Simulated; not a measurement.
```
CELL_PARAMETERS angstrom
      4.22846     0.00000     0.00000
     -2.11423     3.66195     0.00000
      0.00000     0.00000     6.31749
ATOMIC_POSITIONS crystal
  Bi 0.00000 0.00000 0.00654
  Te 0.33333 0.66667 0.28049
  Br 0.66667 0.33333 0.71297
```

Relaxed-ion tensors in this frame from LDA density-functional theory (plane waves, PAW). Proper piezoelectric stress tensor e (C/m²):

```
 0.00   0.00   0.00   0.00   0.01   0.17
 0.17  -0.17   0.00   0.01   0.00   0.00
-0.37  -0.37  -0.53   0.00   0.00   0.00
```

Stiffness C (GPa):

```
57.8  17.0  16.9  -7.7   0.0   0.0
17.0  57.8  16.9   7.7   0.0   0.0
16.9  16.9  32.5   0.0   0.0   0.0
-7.7   7.7   0.0  14.6   0.0   0.0
 0.0   0.0   0.0   0.0  14.6  -7.7
 0.0   0.0   0.0   0.0  -7.7  20.4
```

The cell is a database entry relaxed within its symmetry; it need not be the phase found at ambient conditions. Spin-orbit coupling is not included.

Problem. Obtain the piezoelectric strain tensor d.

Solution. d = e S with S = C⁻¹, in pC/N:

```
  0.0    0.0    0.0    0.0    6.3   10.7
  5.4   -5.4    0.0    6.3    0.0    0.0
 -1.6   -1.6  -14.6    0.0    0.0    0.0
```
Away from Γ the polar cell without biaxial strain shows no imaginary mode on a 2×2×2 mesh.

The program is a first-principles code.
